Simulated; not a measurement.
Formation energy of the bound charge states of C interstitial started as a split pair with C in diamond (start: split with C along <100>; 64-site cell, 2×2×2 shifted sampling) against the Fermi level, host crystal and elements as references (Δμ(C) = 0.14 eV; only phases computed here count, gases as isolated molecules at 0 K). Level of theory: PBE, PAW (plane waves to 420 eV).

Cell and caveats: 64-site cell; 2×2×2 shifted k-points; host gap 4.13 eV; charged states image-corrected; finite-size errors of tenths of an eV; flagged in the runs: a doubtful potential alignment.

| E_F − E_VBM (eV) | q = +1 | q = 0 | q = −1 |
|---|---|---|---|
| 0.00 | 10.66 | 11.51 | 14.90 |
| 0.52 | 11.18 | 11.51 | 14.38 |
| 1.03 | 11.69 | 11.51 | 13.87 |
| 1.55 | 12.21 | 11.51 | 13.35 |
| 2.06 | 12.72 | 11.51 | 12.83 |
| 2.58 | 13.24 | 11.51 | 12.32 |
| 3.10 | 13.76 | 11.51 | 11.80 |
| 3.61 | 14.27 | 11.51 | 11.29 |
| 4.13 | 14.79 | 11.51 | 10.77 |

Crossings of the lowest lines: (+1/0) at 0.85 eV; (0/−1) at 3.38 eV.
